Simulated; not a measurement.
A set of related cells and their band gap.

Cell A: BN (Pm-3n), 12 atoms in the cell; this is a structure built by hand that this text hasn't matched to a measured one, k-point mesh 8×8×8 on the run's own vectors.
```yaml
crystal:
  lattice:
    - [4.44040, 0.00000, 0.00000]
    - [0.00000, 4.44040, 0.00000]
    - [0.00000, 0.00000, 4.44040]
  atoms:
    - { symbol: B, position: [0.25000, 0.50000, 0.00000] }
    - { symbol: B, position: [0.75000, 0.50000, 0.00000] }
    - { symbol: B, position: [0.00000, 0.25000, 0.50000] }
    - { symbol: B, position: [0.00000, 0.75000, 0.50000] }
    - { symbol: B, position: [0.50000, 0.00000, 0.25000] }
    - { symbol: B, position: [0.50000, 0.00000, 0.75000] }
    - { symbol: N, position: [0.50000, 0.25000, 0.00000] }
    - { symbol: N, position: [0.50000, 0.75000, 0.00000] }
    - { symbol: N, position: [0.00000, 0.50000, 0.25000] }
    - { symbol: N, position: [0.00000, 0.50000, 0.75000] }
    - { symbol: N, position: [0.25000, 0.00000, 0.50000] }
    - { symbol: N, position: [0.75000, 0.00000, 0.50000] }
```

Cell B: AlN (Pm-3n), 12 atoms in the cell; this is a structure built by hand that this text hasn't matched to a measured one, k-point mesh 6×6×6 on the run's own vectors.
```xyz
12
Lattice="5.3726 0.0000 0.0000 0.0000 5.3726 0.0000 0.0000 0.0000 5.3726" Properties=species:S:1:pos:R:3 pbc="T T T"
Al     1.3431     2.6863     0.0000
Al     4.0294     2.6863     0.0000
Al     0.0000     1.3431     2.6863
Al     0.0000     4.0294     2.6863
Al     2.6863     0.0000     1.3431
Al     2.6863     0.0000     4.0294
N      2.6863     1.3431     0.0000
N      2.6863     4.0294     0.0000
N      0.0000     2.6863     1.3431
N      0.0000     2.6863     4.0294
N      1.3431     0.0000     2.6863
N      4.0294     0.0000     2.6863
```

Cell C: GaN (Pm-3n), 12 atoms in the cell; this is a structure built by hand that this text hasn't matched to a measured one, k-point mesh 6×6×6 on the run's own vectors.
```yaml
crystal:
  lattice:
    - [5.57150, 0.00000, 0.00000]
    - [0.00000, 5.57150, 0.00000]
    - [0.00000, 0.00000, 5.57150]
  atoms:
    - { symbol: Ga, position: [0.25000, 0.50000, 0.00000] }
    - { symbol: Ga, position: [0.75000, 0.50000, 0.00000] }
    - { symbol: Ga, position: [0.00000, 0.25000, 0.50000] }
    - { symbol: Ga, position: [0.00000, 0.75000, 0.50000] }
    - { symbol: Ga, position: [0.50000, 0.00000, 0.25000] }
    - { symbol: Ga, position: [0.50000, 0.00000, 0.75000] }
    - { symbol: N, position: [0.50000, 0.25000, 0.00000] }
    - { symbol: N, position: [0.50000, 0.75000, 0.00000] }
    - { symbol: N, position: [0.00000, 0.50000, 0.25000] }
    - { symbol: N, position: [0.00000, 0.50000, 0.75000] }
    - { symbol: N, position: [0.25000, 0.00000, 0.50000] }
    - { symbol: N, position: [0.75000, 0.00000, 0.50000] }
```

All numbers come from an electronic-structure code, plane waves with PAW, the program's default PAW set, cutoff 420 eV, 500 eV for r2SCAN. The structures are at rest with PBE; other levels are single points on them. HSE06 runs on coarser k-point meshes, which give the PBE gaps of the finer ones within 0.03 eV. Neutral cells; Fermi-Dirac smearing of at most 0.05 eV in the solids, energies taken to zero width. The lattices are those relaxed with PBE, so at other levels the solids can be strained, which adds to the spread. The structures are the rest points that the relaxations reached, not proven lowest. The runs are scalar-relativistic, without spin-orbit coupling. A dispersion term ran beside these levels; it doesn't touch the electrons. Gaps are highest filled to lowest empty Kohn-Sham level on the run's k-point mesh, states of defects and surfaces included; edges off the mesh make the true gap smaller, and under 0.08 eV counts as none.

Problem. Predict the band gap (eV) of each cell with PBE.

Solution. 
```json
[
 {"system": "A", "PBE": "4.58 (indirect)"},
 {"system": "B", "PBE": "2.64 (direct)"},
 {"system": "C", "PBE": "1.50 (direct)"}
]
```

With PBE the value is lowest for C and highest for A.

Problem. And at the other levels?

Solution. 
| system | r2SCAN | HSE06 |
|---|---|---|
| A | 4.77 (indirect) | 5.87 |
| B | 2.96 (direct) | 3.88 |
| C | 1.74 (direct) | 2.65 |

With r2SCAN the value is lowest for C and highest for A. With HSE06 the value is lowest for C and highest for A.
